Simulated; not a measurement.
rock salt NaI, (001) cell, strained to PbTe (held in plane at the lattice of PbTe): strain +0.60 and +0.60 % in plane, -0.34 % along the normal after relaxing.

```yaml
crystal:
  lattice:
    - [4.64529, 0.00000, 0.00000]
    - [0.00000, 4.64529, 0.00000]
    - [0.00000, 0.00000, 6.50768]
  atoms:
    - { symbol: Na, position: [0.00000, 0.00000, 0.00000] }
    - { symbol: I, position: [0.50000, 0.50000, 0.00000] }
    - { symbol: Na, position: [0.50000, 0.50000, 0.50000] }
    - { symbol: I, position: [0.00000, 0.00000, 0.50000] }
```

Methods: PBE (plane waves to 420 eV, PAW); PBE with spin-orbit coupling (plane waves to 420 eV, PAW); HSE06 (plane waves to 420 eV, PAW); HSE06 with spin-orbit coupling (plane waves to 420 eV, PAW). Geometries and values that name no level are of the first. Values not marked SOC have no spin–orbit coupling; PBE gaps are too small against experiment. Its k-point mesh 7×7×5, Fermi–Dirac width 0.01 eV. HSE06 ran on meshes of its own (4×4×3); its edges and gaps are taken over the mesh and over extra points off it, mostly where PBE has its edges.

All levels ran on one geometry.

```json
[
 {"level": "PBE", "mesh": "7×7×5", "gap (eV)": "3.55", "valence edge over the mean potential (eV)": "-1.38", "conduction edge (eV)": "2.17"},
 {"level": "HSE06", "mesh": "4×4×3", "gap (eV)": "…", "valence edge over the mean potential (eV)": "…", "conduction edge (eV)": "…"},
 {"level": "PBE+SOC", "mesh": "7×7×5", "gap (eV)": "3.22", "valence edge over the mean potential (eV)": "-1.04", "conduction edge (eV)": "2.17"},
 {"level": "HSE06+SOC", "mesh": "4×4×3", "gap (eV)": "…", "valence edge over the mean potential (eV)": "…", "conduction edge (eV)": "…"}
]
```

Problem. Some entries are withheld; supply them.

Solution. 
- HSE06, gap (eV): 4.57
- HSE06, valence edge over the mean potential (eV): -2.08
- HSE06, conduction edge (eV): 2.49
- HSE06+SOC, gap (eV): 4.21
- HSE06+SOC, valence edge over the mean potential (eV): -1.72
- HSE06+SOC, conduction edge (eV): 2.49
